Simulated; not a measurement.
Take Sn (space group I4_1/amd, No. 141; a = 5.887 Å, c = 3.186 Å; relaxed with 0.1 eV smearing) as the base. Axes: x, y, z lie along a, b, c of the conventional cell.

Calculations: Kohn–Sham DFT with the r2SCAN functional, run with PAW and 500 eV plane waves, no spin-orbit coupling.

Modification: biaxial strain −1.09 %, plane normal [001], relaxed out of plane (Cartesian); in-plane vectors clamped, the third vector and the atoms free.

Problem. Predict the new energy relative to the base.

Solution. The energy rises by 2.3 meV/atom.

The strained crystal was relaxed in a doubled cell and then solved in the primitive one on another k-mesh, where a compressive stress of 0.2 GPa is left along the normal, so its height is not fully relaxed. Stability against distortions was not tested.
